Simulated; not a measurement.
CuAu under a change: uniaxial strain ε_xx = +2.00 %

The parent structure is CuAu (space group P4/mmm, No. 123; a = 2.8694 Å, c = 3.6452 Å; relaxed with 0.1 eV smearing). Axes: x, y, z lie along a, b, c of the conventional cell.

Modification: uniaxial strain ε_xx = +2.00 %, all other strain components held at zero, atoms relaxed at fixed cell.

Level of theory: Kohn–Sham DFT with the PBE functional, run with PAW and 420 eV plane waves, no spin-orbit coupling. Γ-centred 20×20×16 mesh, Fermi–Dirac width 0.1 eV.

- Volume per atom: 15.31 Å³ (base 15.01 Å³)
- Space group: Pmmm (No. 47) (base P4/mmm (No. 123))
- Energy relative to the base (free energy F): +2.9 meV/atom
- Pressure (mean of the normal stresses, compression positive): -2.6 GPa (base 0.0 GPa)
- Band gap: zero (base zero)
- Stress (xx, yy, zz, yz, xz, xy; compression positive): (-2.9, -2.3, -2.6, 0.0, 0.0, 0.0) GPa

No phonon test of stability was made. All final runs are without spin polarisation.
